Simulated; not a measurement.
## ZrAg (P4/nmm, No. 129)

Level of theory: PBEsol (plane waves, PAW).

Settings: plane-wave cutoff 500 eV, 16×16×8 k mesh (along the axes of the cell as run), Fermi–Dirac smearing 0.1 eV, no spin polarisation, scalar-relativistic PAW data made under PBE.

Cell (relaxed at this level):

```
AgZr
1.0
    3.44718     0.00000     0.00000
    0.00000     3.44718     0.00000
    0.00000     0.00000     6.52477
Zr Ag
2 2
Direct
  0.50000   0.00000   0.14454
  0.00000   0.50000   0.85546
  0.50000   0.00000   0.61329
  0.00000   0.50000   0.38671
```

| Property | Result |
|---|---|
| band gap | none |

Spin–orbit coupling is not included.

Static lattice: no zero-point or thermal effects.

The result took about 120 core-seconds (a rough figure).
